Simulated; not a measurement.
```
Cu
1.0
    2.56202     0.00000     0.00000
   -1.28101     2.21878     0.00000
    0.00000     0.00000    25.25438
Cu
12
Cartesian
  0.00000   0.00000   0.00000
  0.00000   1.47918   2.10086
  0.00000   0.00000   4.20779
  0.00000   1.47918   6.31360
  0.00000   0.00000   8.41940
  0.00000   1.47918  10.52633
  0.00000   0.00000  12.62719
  0.00000   2.95837  14.72805
  0.00000   0.00000  16.83498
  0.00000   2.95837  18.94079
  0.00000   0.00000  21.04659
  0.00000   2.95837  23.15352
```

Level of theory: PBE (plane waves to 420 eV, PAW). Scalar-relativistic, without spin–orbit coupling. Its k-point mesh 27×27×4, Fermi–Dirac width 0.1 eV.

This stack holds a planar fault. Which, and at what energy?

2 × I1 fault in 2H of Cu (in a parent form that need not be the stable one), layers chhhhhchhhhh; about -25 mJ/m² each.
